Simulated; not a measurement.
# CaSi2 (0 0 1) on germanium (1 1 1) (film strained to the substrate, started from cuts of the bulks and a machine-learned relaxation)

A periodic stack without vacuum, CaSi2 (0 0 1) on germanium (1 1 1) (film strained to the substrate, started from cuts of the bulks and a machine-learned relaxation): substrate slab Ge8, film Ca6Si12, surface cells [[1, -1], [0, 1]] and [[1, 0], [0, 1]], film strained by +5.0 and +5.0 %, outermost planes Ge/Ge and Si/Si as cut, which need not be the usual terminations and can put a slab off its formula.

The start was prepared with a machine-learned potential, and the result is one local minimum, with the in-plane cell held and forces under 0.04 eV/Å; the film can end far from its bulk form.

The numbers are results of PBE (plane waves to 420 eV, PAW), not measurements. Scalar-relativistic, without spin–orbit coupling; the runs are not spin-polarised; PBE gaps are too small against experiment. Its k-point mesh 9×9×1, Fermi–Dirac width 0.05 eV.

- interface area: 14.4 Å²
- period: 42.69 Å
- gaps between the outermost planes at the two interfaces: 0.99 and 1.11 Å
- Ge–Si contacts across the interfaces within 1.22 times the sum of covalent radii: 6, mean 2.58 Å
- Ca–Ge contacts across the interfaces within 1.22 times the sum of covalent radii: 2, mean 3.10 Å

```xyz
26
Lattice="4.0728 -0.0001 0.0327 -2.0364 3.5273 -0.0028 1.5272 1.0479 42.7088" Properties=species:S:1:pos:R:3 pbc="T T T"
Ge     1.6520     3.1310     1.8274
Ge     1.6903     0.7779     0.4703
Ge    -0.4818     1.9547     5.2119
Ge     1.5613     3.1336     4.3807
Ge     1.3587     0.8601     8.6370
Ge    -0.6760     2.0421     7.7094
Ge     3.5083     1.9347    12.2219
Ge     2.7679     0.0252    10.5743
Ca     3.2490     1.8373    40.0524
Ca     3.2906     4.2133    34.8686
Si     1.1932     3.0053    42.0565
Si     1.2683     3.0472    32.9189
Si     3.2673     4.1981    37.9542
Si     3.2750     1.8507    36.9862
Ca     1.3598     3.1069    20.4626
Ca     3.4300     1.9544    15.2998
Si     1.3456     0.7468    22.3810
Si     1.4237     0.7784    13.1933
Si     3.4123     1.9400    18.3510
Si     1.3839     3.1192    17.3764
Ca    -0.7483     4.2359    30.2406
Ca     1.3262     3.0860    25.0538
Si     3.3103     1.8746    32.1989
Si     3.3766     1.9195    23.1306
Si     1.3028     3.0715    28.1330
Si     1.3104     0.7240    27.1632
```
